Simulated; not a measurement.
# Amorphous Zr20O42Ti

The cell was made by melting and quenching with the CHGNet potential and then relaxed with DFT. O atoms were pushed apart under 1.9 Å during the dynamics, to hinder bonds among them. The hot cell started wider than the set density and was brought back towards it in steps. It is the lowest in DFT energy of 2 quenches. It is a model cell: composition and starting density were chosen by hand, and all elements were melted together. No dispersion term was used.

Methods: PBE, scalar-relativistic without spin-orbit coupling; r2SCAN, scalar-relativistic without spin-orbit coupling; HSE06, scalar-relativistic without spin-orbit coupling. Geometry, pressure, stress and energy are those of the PBE run. Its sampling: a 2×2×2 Γ-centred mesh; Fermi-Dirac width 0.02 eV; no spin polarisation. Other functionals are single points at the zone centre (r2SCAN at 500 eV; exact exchange cut at the cell's faces), free to take moments where seeds were set.

The number of atoms in the cell comes out as 63. The density (volume relaxed, without dispersion) comes out as 5.28 g/cm³ and the volume per atom is 12.71 Å^3. The pressure on a 2×2×2 Γ-centred mesh comes out as -0.02 GPa, the largest force and stress component on that mesh (the relaxation ran on the zone centre alone) is 0.17 eV/Å and 0.1 GPa and the energy relative to monoclinic ZrO2 + anatase TiO2 (lowest mix at this level among the phases computed, not always the ambient ones) is 0.155 eV/atom. The gap on a 2×2×2 Γ-centred mesh (PBE) comes out as 3.42 eV and the gap at the zone centre (PBE) is 3.48 eV. The gap at the zone centre (r2SCAN) is 3.93 eV. The gap at the zone centre (HSE06) comes out as 5.00 eV.

Neighbours within Zr-Zr 3.41 Å, Zr-O 2.62 Å, Zr-Ti 3.27 Å, O-O 1.58 Å, O-Ti 2.49 Å, Ti-Ti 3.12 Å count as bonded. Two cations that share two anions don't count as bonded, nor two that share one unless they lie closer than Zr-Zr 3.32 Å, Zr-Ti 3.18 Å, Ti-Ti 3.04 Å.

```
Quantity                                                          Result
---------------------------------  -------------------------------------
Mean coordination of Zr by anions   6.45 (12 with 6, 7 with 7, 1 with 8)
Mean coordination of O             3.19 (3 with 2, 28 with 3, 11 with 4)
Mean coordination of Ti by anions                        5.00 (1 with 5)
Mean Zr-O bond                     2.167 Å (spread 0.121 Å, 129 counted)
Mean O-Ti bond                       1.923 Å (spread 0.136 Å, 5 counted)
```

Its density started from a set value of 5.21 g/cm³. The simulated quench (nominally 380 K/ps over its main leg) is rapid and tends to freeze in more defects than a deposited or slowly cooled glass has. A cell of this size samples the disorder only roughly. Volume and shape were free in the relaxation. On a 2×2×2 Γ-centred mesh force components of up to 0.17 eV/Å stay, since the relaxation ran on the zone centre alone.
